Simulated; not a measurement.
Worked example: self-consistent single point of LaPt3 (P4mm, 4 atoms in the cell) in the unnamed code.

Computed with LDA (PW92), default PAW files made with PBE (plane waves; the unnamed code).

```
LaPt3
1.0
    4.19336     0.00000     0.00000
    0.00000     4.19336     0.00000
    0.00000     0.00000     4.19336
La Pt
1 3
Direct
  0.00000   0.00000   0.01192
  0.00000   0.50000   0.50000
  0.50000   0.00000   0.50000
  0.50000   0.50000   0.00000
```

Reference input (self-consistent single point, DFT, LDA (PW92), plane waves, default PAW files made with PBE): basis.ecutwfc = 30.9 Ry; kpoints.mp_grid.grid = 7 7 7; hamiltonian.xc = lda; hamiltonian.pseudopotentials = {kind: paw} (the program's default PAW files); scf.occupations.method = gaussian; scf.occupations.width = 0.0073 Ry. This run's input differs from it in these lines:

Unnamed-code input:
```diff
@@ -11,3 +11,3 @@
 basis:
-  ecutwfc: 30.9 Ry
+  ecutwfc: 10.7 Ry
 kpoints:
```

Output (repeated stretches shortened):

```
SCF iter   1: F=—  HF=-42670.577558 eV  |F-HF|=—  |Δ(HF+E_count)|=         —  Δρ=4.10e-1  dr2=1.10e2  ethr=1.77e-3  ⟨swp⟩=5.2  Hψ=5279  notcnv=0
all-band conjugate gradients solve this SCF's bands
preconditioner: auto → Kerker (q_TF=auto, 2.672 Å⁻¹)
SCF iter   2: F=—  HF=-42642.055744 eV  |F-HF|=—  |Δ(HF+E_count)|=    2.85e1  Δρ=2.48e-1  dr2=3.95e1  ethr=1.77e-3  ⟨swp⟩=2.0  Hψ=3373  notcnv=0  defer=69
   [... lines left out ...]
SCF iter   5: F=—  HF=-42625.469790 eV  |F-HF|=—  |Δ(HF+E_count)|=   5.16e-3  Δρ=1.20e-3  dr2=1.93e-3  ethr=2.78e-5  ⟨swp⟩=2.2  Hψ=2072  notcnv=0  defer=67
SCF iter   6: F=—  HF=-42625.469124 eV  |F-HF|=—  |Δ(HF+E_count)|=   6.66e-4  Δρ=2.62e-4  dr2=5.63e-5  ethr=2.98e-6  ⟨swp⟩=2.0  Hψ=2191  notcnv=0  defer=67
SCF iter   7: F=—  HF=-42625.469116 eV  |F-HF|=—  |Δ(HF+E_count)|=   8.22e-6  Δρ=3.83e-5  dr2=1.60e-6  ethr=8.66e-8  ⟨swp⟩=2.0  Hψ=2128  notcnv=0  defer=67
SCF iter   8: F=-42625.469115 eV  HF=-42625.469115 eV  |F-HF|=3.18e-8  |Δ(HF+E_count)|=   3.11e-7  Δρ=6.65e-6  dr2=5.83e-8  ethr=1.54e-10  ⟨swp⟩=9.4  Hψ=6266  notcnv=0
SCF 1 converged in 8 iterations: F = -42625.469115 eV  dr2 = 5.83e-8
Free energy (F): -42625.469115 eV
Internal energy: -42625.459734 eV  (E = F + TS)
E sigma→0 (E₀):  -42625.464424 eV
Entropy (-TS):   -0.009382 eV (-2.345 meV/atom)
Fermi energy:    19.308768 eV
--- Forces (eV/Å), atoms counted from 1 ---
  atom   1  La    -0.00000000     0.00000000     1.21818567
  atom   2  Pt     0.00000000     0.00000000    -0.57663152
  atom   3  Pt     0.00000000     0.00000000    -0.57663152
  atom   4  Pt    -0.00000000     0.00000000    -0.06707896
--- Stress (GPa, compression-positive) ---
      -87.219857       0.000000       0.000000
        0.000000     -87.219857       0.000000
        0.000000       0.000000     -87.169036
  P = ⅓ Tr σ = -87.2029 GPa (-872.029 kbar)
  The stress holds the Pulay correction. Without it, at fixed plane waves, as pw.x and ABINIT print it: P = -1213.0467 GPa
```

The run converged in 8 iterations. Against the reference run the free energy rises by 47.2 eV/atom, the pressure goes from -6.46 to -87.20 GPa and the largest force goes from 0.443 to 1.218 eV/Å.

The starting cell comes from a database of computed structures (which also holds hypothetical and non-ambient phases and stackings), without a prior relaxation at this level. Its lattice was rescaled by up to half a per cent. One atom was moved a little off its site on purpose. Spin polarisation is off. The force above 1 eV/Å is an artefact of the low cutoff, not of the geometry: at 30.9 Ry the largest force is 0.443 eV/Å, and the force on La points the other way. The unnamed code's pressure includes its estimate of the finite-basis (Pulay) stress. Without the estimate this run gives -1213.05 GPa. The cutoff lies below the one recommended for these files.
